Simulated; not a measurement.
Here is the system:

```xyz
5
Lattice="3.9364 0.0000 0.0000 0.0000 3.9364 0.0000 0.0000 0.0000 3.8656" Properties=species:S:1:pos:R:3 pbc="T T T"
Sr     0.0000     0.0000     0.0000
Ti     1.9682     1.9682     1.9328
O      1.9682     0.0000     1.9328
O      0.0000     1.9682     1.9328
O      1.9682     1.9682     0.0000
```

No spin polarisation.

Level of theory: PBE/PAW, spin-orbit coupling left out. k-mesh 8×8×8 (Γ-centred); smearing 0.05 eV (Fermi–Dirac).

**Question.** What is the computed pressure (mean of the normal stresses, compression positive)?

**Answer.** 3.32 GPa.

**Question.** Predict the smallest direct gap.

**Answer.** 2.19 eV.

The cells carry an imposed strain or load. Whether these cells are dynamically stable was not tested. All final runs are without spin polarisation. The cell was made from SrTiO3 in the cubic perovskite structure (space group Pm-3m, No. 221) by this change: uniaxial strain ε_zz = −1.80 %. Many cubic perovskites are stable only at high temperature; tilts and polar distortions were not tested.
